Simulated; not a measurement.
## (ZnSe)7/(ZnTe)11 zinc blende (111) superlattice on ZnTe

A (111) superlattice of 7 double layers of ZnSe and 11 of ZnTe (both in the zinc blende type), in-plane lattice that of ZnTe; the cell holds Zn18Se7Te11. Offsets are the edge of ZnTe less that of ZnSe.

These are PBE (plane waves to 420 eV, PAW) values and carry that method's errors. Spin–orbit coupling is left out; with elements this heavy it can move edges by tenths of an eV. Its k-point mesh 6×6×1, Fermi–Dirac width 0.01 eV.

```
Quantity                                                                                Result
-----------------------------------------------------------------------  ---------------------
period                                                                                 61.41 Å
in-plane lattice vector                                                                4.370 Å
strain of bulk ZnSe held on this lattice, in plane and along the normal  +7.80 %, then -4.10 %
PBE gap of the superlattice over the mesh and listed points off it                     0.18 eV
slope of the mean potential energy in ZnSe                                      -2.5 MV/cm × e
slope of the mean potential energy in ZnTe                                      +1.5 MV/cm × e
valence offset, ZnTe less ZnSe (PBE)                                                  +0.39 eV
```

```xyz
36
Lattice="4.3699 0.0000 0.0000 -2.1850 3.7845 0.0000 0.0000 0.0000 61.4111" Properties=species:S:1:pos:R:3 pbc="T T T"
Zn     0.0000     0.0000    -0.1031
Se     0.0000     0.0000     2.3787
Zn     0.0000     2.5230     3.0732
Se     0.0000     2.5230     5.5545
Zn     2.1850     1.2615     6.2441
Se     2.1850     1.2615     8.7257
Zn     0.0000     0.0000     9.4144
Se     0.0000     0.0000    11.8965
Zn     0.0000     2.5230    12.5847
Se     0.0000     2.5230    15.0672
Zn     2.1850     1.2615    15.7548
Se     2.1850     1.2615    18.2379
Zn     0.0000     0.0000    18.9235
Se     0.0000     0.0000    21.4079
Zn     0.0000     2.5230    22.0935
Te     0.0000     2.5230    24.7671
Zn     2.1850     1.2615    25.6567
Te     2.1850     1.2615    28.3252
Zn     0.0000     0.0000    29.2202
Te     0.0000     0.0000    31.8883
Zn     0.0000     2.5230    32.7848
Te     0.0000     2.5230    35.4527
Zn     2.1850     1.2615    36.3499
Te     2.1850     1.2615    39.0178
Zn     0.0000     0.0000    39.9154
Te     0.0000     0.0000    42.5833
Zn     0.0000     2.5230    43.4812
Te     0.0000     2.5230    46.1490
Zn     2.1850     1.2615    47.0471
Te     2.1850     1.2615    49.7147
Zn     0.0000     0.0000    50.6131
Te     0.0000     0.0000    53.2807
Zn     0.0000     2.5230    54.1791
Te     0.0000     2.5230    56.8467
Zn     2.1850     1.2615    57.7439
Te     2.1850     1.2615    60.4105
```
